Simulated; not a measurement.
Take InAgSe2 in the chalcopyrite structure (space group I-42d, No. 122; a = 6.0605 Å, c = 11.8860 Å) as the base.

The values are results of PBEsol (PAW; 420 eV plane waves; no SOC), not measurements.

Before the change:

```
Property    Result
--------  --------
Pressure  0.00 GPa
```

Perturbation: an isotropic linear strain of −0.28 %; the atoms relax in the strained cell.

Task: How does this affect the energy relative to the base and pressure?

Result: The energy goes up by 0.3 meV/atom; the pressure (mean of the normal stresses, compression positive) goes from zero to 0.46 GPa.

No phonon test of stability was made.
